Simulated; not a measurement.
Start from CdGeAs₂ in the chalcopyrite structure (space group I-42d, No. 122; a = 6.048 Å, c = 11.488 Å). Axes: x, y, z lie along a, b, c of the conventional cell.

The values are results of plane-wave PAW DFT at the PBE level (unnamed code 420 eV), scalar-relativistic without spin-orbit coupling, not measurements.

It is then changed as follows: the cell is compressed by 2.25 % along x with no lateral relaxation; the atoms relax in the strained cell.

Q: Predict the stress tensor and what it implies for the stiffness.

A: Stress of the strained cell less that of the base (GPa, compression positive):
```
   1.84    0.00    0.00
   0.00    0.98    0.00
   0.00    0.00    1.00
```

Then −Δσ_ii/ε with ε = -0.0225 gives secant stiffness values (nonlinear terms included at this strain): C11 ≈ 82 GPa, C12 ≈ 43 GPa and C13 ≈ 45 GPa.

Whether these cells are dynamically stable was not tested.
